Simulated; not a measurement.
# Response to strain in Fe3Ge

Consider Fe₃Ge (space group P6_3/mmc, No. 194; a = 5.056 Å, c = 4.141 Å; ferromagnetic). Axes: x lies along a and z along c of the hexagonal cell.

Strains are applied to the cell and any free atomic positions relax; under biaxial strain the out-of-plane vector relaxes too.

Calculations: unnamed code, PBEsol, PAW, cutoff 420 eV, spin-orbit coupling left out.

Notes on the quantities. energy relative to the base: free energy F; pressure: mean of the normal stresses, compression positive.

```csv
change,energy relative to the base,pressure,volume per atom
base,0 meV/atom,0.0 GPa,11.46 Å³
"biaxial strain −0.38 %, plane normal [001], relaxed out of plane",(withheld),(withheld),(withheld)
"biaxial strain +4.71 %, plane normal [001], relaxed out of plane",+53 meV/atom,-9.0 GPa,12.17 Å³
isotropic strain −1.25 %,+10 meV/atom,7.9 GPa,11.03 Å³
tensor shear ε_xz = −0.89 %,+0.7 meV/atom,0.0 GPa,11.46 Å³
```

Question: Complete the table.

Answer: 
- biaxial strain −0.38 %, plane normal [001], relaxed out of plane, energy relative to the base: +0.4 meV/atom
- biaxial strain −0.38 %, plane normal [001], relaxed out of plane, pressure: 1.1 GPa
- biaxial strain −0.38 %, plane normal [001], relaxed out of plane, volume per atom: 11.40 Å³

The magnetic state is the one reached from the starting moments; the real material's order can differ, and small cells can't hold many antiferromagnetic ones. Without a gap, meshes like the base's 11×11×11 leave anisotropic stresses uncertain by several tenths of a GPa, and small strain energies with them. Whether these cells are dynamically stable was not tested.
